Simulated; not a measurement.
Bader charge (e) of the atoms of the slab's upper half, from the top down, for the (100) surface of fcc Ni, ferromagnetic, clean 1x1 (bottom of the slab: a bare face, its two planes held).

Level of theory: PBE (plane waves to 420 eV, PAW).

Slab: 6 atoms, 8.8 Å thick at the start (thin: gaps and levels are the slab's own); k 15x15x1, smearing 0.1 eV, dipole-corrected; 2 atoms held, the rest relaxed; held to the start's symmetry, so lower structures may exist; spin-polarised, no spin-orbit, no U.

Problem. The atoms and their depths (Å) are Ni6 0.00, Ni5 1.69, Ni4 3.47. Give the Bader charge (e) of each.

Solution. Ni6 -0.01, Ni5 0.02, Ni4 0.00.
